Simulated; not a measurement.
For zinc-blende LaN (model structure), LDA (PAW) gives:

```
Quantity                       Result
---------------------  --------------
lattice constant a            5.505 Å
enthalpy of formation  -1.427 eV/atom
```

**Question.** What does r²SCAN (plane waves, PAW) give for the same quantities?

**Answer.** 
- lattice constant a: 5.605 Å (increases by 1.8 %)
- formation enthalpy: -1.438 eV/atom (moves by -0.011 eV/atom)

Changes are worked out from the printed values. Formation enthalpies are static, against dhcp La and N₂ gas. A second code gives them about 0.08 eV per N atom lower, so the small shift between the two levels shouldn't be read as a trend.

Unless a cell is named, each level is at its own relaxed cell (LDA 20.86, r²SCAN 22.01 Å³/atom).

The program's density-functional and Hartree–Fock values are scalar-relativistic unless marked +SOC, with PAW data made under PBE.

A model structure was made by putting elements into a prototype or built by hand; it is no filed structure, need not be a known phase, and can be a saddle point held by its symmetry.
